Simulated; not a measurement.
# (AgCl)11/(AgBr)3 rock salt (110) superlattice on AgBr

A (110) superlattice of 11 layers of AgCl and 3 of AgBr (both in the rock salt type), in-plane lattice that of AgBr; the cell holds Ag14Cl11Br3.

Level of theory: PBE (plane waves to 420 eV, PAW). No spin–orbit coupling; PBE gaps are too small against experiment. Its k-point mesh 6×4×1, Fermi–Dirac width 0.01 eV.

| Item | Result |
|---|---|
| period | 26.83 Å |
| in-plane lattice vector | 4.130 Å |
| strain of bulk AgCl held on this lattice, in plane and along the normal | +4.07 %, then -5.43 % |
| PBE gap of the superlattice over the mesh and listed points off it | 0.73 eV |

```
CELL_PARAMETERS angstrom
      4.12950     0.00000     0.00000
      0.00000     5.84000     0.00000
      0.00000     0.00000    26.83211
ATOMIC_POSITIONS crystal
  Ag 0.00000 0.00000 0.00319
  Cl 0.00000 0.50000 0.00153
  Ag 0.50000 0.50000 0.07133
  Cl 0.50000 0.00000 0.07263
  Ag 0.00000 0.00000 0.14250
  Cl 0.00000 0.50000 0.14171
  Ag 0.50000 0.50000 0.21171
  Cl 0.50000 0.00000 0.21220
  Ag 0.00000 0.00000 0.28198
  Cl 0.00000 0.50000 0.28176
  Ag 0.50000 0.50000 0.35173
  Cl 0.50000 0.00000 0.35173
  Ag 0.00000 0.00000 0.42149
  Cl 0.00000 0.50000 0.42171
  Ag 0.50000 0.50000 0.49176
  Cl 0.50000 0.00000 0.49127
  Ag 0.00000 0.00000 0.56097
  Cl 0.00000 0.50000 0.56176
  Ag 0.50000 0.50000 0.63214
  Cl 0.50000 0.00000 0.63084
  Ag 0.00000 0.00000 0.70028
  Cl 0.00000 0.50000 0.70194
  Ag 0.50000 0.50000 0.77441
  Br 0.50000 0.00000 0.77494
  Ag 0.00000 0.00000 0.85173
  Br 0.00000 0.50000 0.85173
  Ag 0.50000 0.50000 0.92906
  Br 0.50000 0.00000 0.92852
```
